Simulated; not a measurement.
Model: Si(100) 2x1 dimer surface, one row of 4 dimers, 5 layers, bottom layer H-capped and fixed, every top atom capped by H; cell 7.7 x 15.3 Å; two neighbouring H replaced by NH2; about 5 Å thick over the host's atoms, 24 atoms held; the lower dihydride is canted and the layers over it are shifted sideways by a few tenths of an Å, alike in all states. These are PBE-D3(BJ) (plane waves to 420 eV, PAW) values and carry that method's errors. k mesh 2 x 1 x 1. Some slab states were started with spin and the others were run without it. Slab thickness, cell and mesh are as stated and are not converged limits. No zero-point or entropy terms are included. Each state was relaxed from one prepared geometry.

End state of this step: the surface fragment of TMA exchanges a second ligand with a neighbouring N-H group. Atoms near the product:

```
atom    x (Å)  y (Å)   z (Å)
------  -----  -----  ------
Si(1)   1.682  4.469   7.591
Si(3)   4.084  4.495   7.578
H(30)   1.169  4.425   9.002
H(31)   4.620  4.475   8.983
Si(32)  1.562  8.333   7.674
N(62)   4.962  8.175   9.249
H(64)   4.333  7.824   9.978
N(65)   0.484  8.499   9.056
H(66)   2.191  7.114  10.890
H(67)   0.414  9.499   9.275
Al(a0)  6.660  7.602   9.609
C(a1)   2.793  6.342  11.385
H(a2)   3.238  5.682  10.630
H(a3)   2.146  5.748  12.040
H(a4)   3.585  6.806  11.986
C(a5)   6.822  6.095  10.837
H(a6)   5.860  5.595  11.008
H(a7)   7.530  5.349  10.450
H(a8)   7.217  6.427  11.809
```

Q: What energy does it take to move CH4 into the gas, one a cell, with the surface relaxed behind it, and what are its closest contacts before it leaves?

A: 0.20 eV. Its closest contacts to the rest of the cell: H(a4)...H(64) 2.37 Å, H(66)...H(64) 2.43 Å, H(a2)...H(31) 2.47 Å.

Here TMA is trimethylaluminium monomer, Al(CH3)3.
